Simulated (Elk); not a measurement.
A self-consistent single point of BaCu (P6_3/mmc, 8 atoms in the cell) with Elk.

Level of theory: LDA (PW92), all-electron FP-LAPW, Elk's shipped species files, APW+lo basis with extra local orbitals (Elk).

```
BaCu
1.0
    4.42690     0.00000     0.00000
   -2.21345     3.83381     0.00000
    0.00000     0.00000    16.83050
Ba Cu
4 4
Direct
  0.33333   0.66667   0.37623
  0.66667   0.33333   0.62377
  0.66667   0.33333   0.87623
  0.33333   0.66667   0.12377
  0.66667   0.33333   0.25000
  0.33333   0.66667   0.75000
  0.00000   0.00000   0.75000
  0.00000   0.00000   0.25000
```

Reference input (self-consistent single point, DFT, PBEsol, all-electron FP-LAPW, Elk's shipped species files, APW+lo basis with extra local orbitals): xctype = 22; rgkmax = 8; stype = 0; swidth = 0.00734986 Ha; ngridk = 4 4 1; gmaxvr = 14 1/bohr; nxlo = 2; lorbcnd = true; lmaxi = 2. This run's input differs from it in these lines:

```diff
@@ -4,3 +4,3 @@
 xctype
-  22
+  3
```

The program printed (abridged):

```
│ Self-consistent loop started │
│ Loop number : 1 │
 total energy                :     -39120.1558042
│ Loop number : 2 │
 total energy                :     -39125.3523168
RMS change in Kohn-Sham potential (target) :   0.2802125465     (  0.1000000000E-05)
Absolute change in total energy (target)   :    5.196512618     (  0.1000000000E-03)
│ Loop number : 3 │
 total energy                :     -39130.0429444
RMS change in Kohn-Sham potential (target) :   0.1977877189     (  0.1000000000E-05)
Absolute change in total energy (target)   :    5.989755711     (  0.1000000000E-03)
│ Loop number : 4 │
   [... lines left out ...]
Absolute change in total energy (target)   :   0.5689936655     (  0.1000000000E-03)
│ Loop number : 198 │
 total energy                :     -39160.0971896
RMS change in Kohn-Sham potential (target) :   0.1493543608     (  0.1000000000E-05)
Absolute change in total energy (target)   :    7.632147340     (  0.1000000000E-03)
│ Loop number : 199 │
 total energy                :     -39159.8564383
RMS change in Kohn-Sham potential (target) :   0.1534369710     (  0.1000000000E-05)
Absolute change in total energy (target)   :    2.148788123     (  0.1000000000E-03)
│ Loop number : 200 │
Reached self-consistent loops maximum

Energies :
 Fermi                       :     0.218851142450
 total energy                :     -39163.0550733

Density of states at Fermi energy :    102.3232587
 (states/Hartree/unit cell)

Estimated indirect band gap :   0.9430755441E-02
 from k-point      4 to k-point      2
Estimated direct band gap   :   0.1449366090E-01
 at k-point      4

   [... lines left out ...]
 interstitial                :    12.29014796
 muffin-tins (core leakage)
  species :    1 (Ba)
   atom    1                 :    53.67940730     (  0.5413706695E-05)
   atom    2                 :    53.67940730     (  0.5413706695E-05)
   atom    3                 :    53.67940730     (  0.5413706695E-05)
   atom    4                 :    53.67940730     (  0.5413706695E-05)
  species :    2 (Cu)
   atom    1                 :    28.32824052     (  0.1564577305E-03)
   atom    2                 :    28.32824052     (  0.1564577305E-03)
   atom    3                 :    28.16787091     (  0.1713620431E-03)
   atom    4                 :    28.16787091     (  0.1713620431E-03)
 total in muffin-tins        :    327.7098520
 total calculated charge     :    339.9638364
 total charge                :    340.0000000
 error                       :   0.3616355950E-01

│ Self-consistent loop stopped │
```

The run ended unconverged after 200 iterations, with the total energy still jumping by whole hartrees, so the last energies and charges are not results. The printed band gaps are not real either: BaCu is a metal, and they only reflect level spacings at the few k-points of the coarse mesh.

The starting cell comes from a database of computed structures (which also holds hypothetical and non-ambient phases and stackings), without a prior relaxation at this level. Its lattice was rescaled by a random factor within 2.5 % of one. Values depend on the basis (sphere radii, cutoffs, local orbitals), which need not be converged.

Cost on one core of a shared machine: roughly 40 min.
